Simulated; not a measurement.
**Effect of biaxial strain +0.70 %, plane normal [110], relaxed out of plane on InSb**

Start from InSb in the zinc blende structure (space group F-43m, No. 216; a = 6.557 Å). Axes: x, y, z lie along the cube axes.

The change: biaxial strain +0.70 %, plane normal [110], relaxed out of plane (Cartesian); in-plane vectors clamped, the third vector and the atoms free.

Level of theory: r2SCAN (PAW, no spin-orbit coupling), earlier PAW set. Γ-centred 12×12×12 mesh, Fermi–Dirac width 0.05 eV.

```json
[
 {"quantity": "volume per atom", "base": "35.24 Å³", "changed": "35.58 Å³", "shift": "+0.34 Å³"},
 {"quantity": "space group", "base": "F-43m (No. 216)", "changed": "Imm2 (No. 44)", "shift": "–"},
 {"quantity": "shortest interatomic distance", "base": "5.366 bohr", "changed": "5.375 bohr", "shift": "+0.0098 bohr"},
 {"quantity": "energy relative to the base (free energy F)", "base": "0 meV/atom", "changed": "+0.9 meV/atom", "shift": "+0.9 meV/atom"},
 {"quantity": "band gap", "base": "zero", "changed": "zero", "shift": "–"},
 {"quantity": "out-of-plane strain (rough)", "base": "–", "changed": "-0.44 %", "shift": "–"},
 {"quantity": "mean in-plane stress (compression positive) (rough)", "base": "–", "changed": "-0.6 GPa", "shift": "–"}
]
```

A biaxial case was relaxed in a doubled cell and then solved in the primitive one. Without a gap, meshes like the base's 12×12×12 leave anisotropic stresses uncertain by several tenths of a GPa, and small strain energies with them. Spin-orbit coupling, missing from the scalar runs, can matter with Sb. No phonon test of stability was made. The final runs are not spin-polarised. Gaps under 0.05 eV, about the width of the smearing, are given as zero. The zero or small gap of InSb can change with the level of theory.
